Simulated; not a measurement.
Results of G0W0@PBEsol+SOC (plane waves, hard PAW, contour deformation, complete-basis limit, spin–orbit shift from PBEsol) for CsH (Pm-3m, No. 221, 2 atoms in the cell; start mp-632319; a measured phase of this formula has another space group).

Settings: largest k mesh 8×8×8 (not extrapolated in the mesh).

Cell (relaxed with PBEsol):

```
CELL_PARAMETERS angstrom
      3.72675     0.00000     0.00000
      0.00000     3.72675     0.00000
      0.00000     0.00000     3.72675
ATOMIC_POSITIONS crystal
  Cs 0.00000 0.00000 0.00000
  H  0.50000 0.50000 0.50000
```

Problem. Give the computed band gap.

Solution. 
band gap: 4.45 eV

Note: spin–orbit coupling enters as the shift of the gap found with a semilocal functional.

The computed numbers hold no vibrational or temperature effects.

Computing time: about 2.1 core-hours (a rough figure).

A start named mp-… is a Materials Project structure, which need not be a measured phase.
